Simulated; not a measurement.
System: MgO₂H₂ (P-3m1, No. 164). Method: G0W0@PBEsol (hard PAW, contour deformation).

The same calculation (at the measured cell, 8.149 Å³/atom) with different numerical settings; throughout: k mesh 3×3×2:

| run | response cutoff (eV) | empty bands | quasiparticle gap on the mesh (eV) | quasiparticle gap at Γ (eV) | rough time |
|---|---|---|---|---|---|
| 1 | 100 | 170 | 6.809 | 6.809 | 20 core-s |
| 2 | 150 | 312 | 6.996 | 6.996 | 40 core-s |
| 3 | 200 | 481 | 7.099 | 7.099 | 80 core-s |
| 4 | 250 | 672 | 7.158 | 7.158 | 3 core-min |
| 5 | 300 | 883 | 7.194 | 7.194 | 8 core-min |
| 6 | 400 | 1360 | 7.235 | 7.235 | 10 core-min |
| 7 | 500 | 1900 | 7.255 | 7.255 | 20 core-min |

In the column quasiparticle gap on the mesh (eV) the first row differs from the last by -0.446 and the next to last by -0.020.

The last row is no converged limit: other settings stay fixed.

The program is a quantum-chemistry and plane-wave code.
